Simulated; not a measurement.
# InAs: response to strain

Consider InAs in the zinc blende structure (space group F-43m, No. 216; a = 6.110 Å). Axes: x, y, z lie along the cube axes.

Strains are applied to the cell and any free atomic positions relax; under biaxial strain the out-of-plane vector relaxes too.

Level of theory: r2SCAN/PAW, without spin-orbit coupling.

Notes on the quantities. in-plane stress: mean in-plane stress (compression positive); energy relative to the base: free energy F.

| case | out-of-plane strain | in-plane stress | band gap | energy relative to the base |
|---|---|---|---|---|
| base | – | – | 0.08 eV | 0 meV/atom |
| biaxial strain −2.50 %, plane normal [111], relaxed out of plane | +1.51 % | +3.3 GPa | 0.14 eV | +14 meV/atom |
| biaxial strain −2.08 %, plane normal [111], relaxed out of plane | +1.25 % | +2.7 GPa | 0.14 eV | +9.7 meV/atom |
| biaxial strain −1.67 %, plane normal [111], relaxed out of plane | +1.00 % | +2.1 GPa | 0.14 eV | +6.2 meV/atom |
| biaxial strain −1.25 %, plane normal [111], relaxed out of plane | +0.74 % | +1.6 GPa | 0.13 eV | +3.4 meV/atom |
| biaxial strain −0.83 %, plane normal [111], relaxed out of plane | +0.49 % | +1.0 GPa | 0.11 eV | +1.5 meV/atom |
| biaxial strain −0.42 %, plane normal [111], relaxed out of plane | +0.24 % | +0.5 GPa | 0.10 eV | +0.4 meV/atom |

Stability against distortions was not tested. The zero or small gap of InAs can change with the level of theory.
